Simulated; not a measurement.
```xyz
24
Lattice="4.0292 0.0000 0.0000 0.0000 4.0292 0.0000 0.0000 0.0000 35.7932" Properties=species:S:1:pos:R:3 pbc="T T T"
Mg     0.0000     0.0000     0.0777
S      2.0146     0.0000     1.5003
Mg     2.0146     2.0146     2.9243
S      0.0000     2.0146     4.3488
Mg     0.0000     0.0000     5.7739
S      2.0146     0.0000     7.1993
Mg     2.0146     2.0146     8.6246
S      0.0000     2.0146    10.0497
Mg     0.0000     0.0000    11.4742
S      2.0146     0.0000    12.8982
Mg     2.0146     2.0146    14.3208
S      0.0000     2.0146    15.7327
Cd     0.0000     0.0000    17.2992
S      2.0146     0.0000    18.8610
Cd     2.0146     2.0146    20.4207
S      0.0000     2.0146    21.9796
Cd     0.0000     0.0000    23.5379
S      2.0146     0.0000    25.0958
Cd     2.0146     2.0146    26.6538
S      0.0000     2.0146    28.2121
Cd     0.0000     0.0000    29.7710
S      2.0146     0.0000    31.3306
Cd     2.0146     2.0146    32.8924
S      0.0000     2.0146    34.4589
```

Levels used, each named beside its values: PBE (plane waves to 420 eV, PAW); r2SCAN (plane waves to 500 eV, PAW); HSE06 (plane waves to 420 eV, PAW). Geometries and values that name no level are of the first. Spin–orbit coupling is left out; PBE gaps are too small against experiment. Its k-point mesh 6×6×1, Fermi–Dirac width 0.01 eV. HSE06 ran on meshes of its own (5×5×4, 5×5×3); its edges and gaps are taken over the mesh and over extra points off it, mostly where PBE has its edges.

### Question
This cell holds two materials in layers. Name them, and give its gap and the valence band offset between them.

### Answer
A (001) superlattice of 6 double layers of MgS and 6 of CdS (both in the zinc blende type), in-plane lattice that of MgS; the cell holds Mg6S12Cd6 (MgS and CdS held in this type, which need not be the stable form). Offsets are the edge of CdS less that of MgS.
```
Quantity                                                                               Result
----------------------------------------------------------------------  ---------------------
strain of bulk CdS held on this lattice, in plane and along the normal  -3.84 %, then +5.24 %
PBE gap of the superlattice over the mesh and listed points off it                    1.36 eV
r2SCAN gap of the superlattice over the mesh and listed points off it                 1.80 eV
valence offset, CdS less MgS (PBE)                                                   +0.88 eV
valence offset, CdS less MgS (HSE06 edges on the PBE line-up)                        +0.96 eV
```
